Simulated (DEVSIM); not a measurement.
System: TiN/Al2O3/SiO2/p-Si capacitor, at 300 K.

Layer 1 from the left is Al2O3, thickness (nm) 2.70. Layer 2 from the left is SiO2, thickness (nm) 1.40. Layer 3 from the left is Si, thickness (nm) 5700, Na (cm⁻³) 1e16.

Metal gate on the left, work function 4.7 eV. Fixed charge at the semiconductor interface 1.5e10 cm⁻² (in units of +e); interface traps 1e11 cm⁻² eV⁻¹, uniform in energy, neutral level at 0.7 of the gap above the valence band.

The device is made up for the run: typed textbook-type constants, with dimensions and the other settings drawn at random. Values at 300 K.

Al2O3: gap (eV) 6.8, affinity (eV) 1.35, permittivity 9. SiO2: gap (eV) 9, affinity (eV) 0.9, permittivity 3.9. Si: gap (eV) 1.124, affinity (eV) 4.05, permittivity 11.7, Nc (cm⁻³) 2.86e19, Nv (cm⁻³) 3.1e19.

DEVSIM, 1D Poisson equation in equilibrium, Boltzmann statistics, complete ionisation; no quantum confinement or tunnelling. Metal contacts follow the ideal Schottky-Mott rule: no Fermi-level pinning, no interface dipoles.

Question: What does the simulation give for the threshold voltage (band bending 2φF), the flat-band voltage, the minimum of the low-frequency capacitance?

Answer: threshold voltage (band bending 2φF) 0.48 V; flat-band voltage -0.27 V; minimum of the low-frequency capacitance 0.0527 μF/cm².
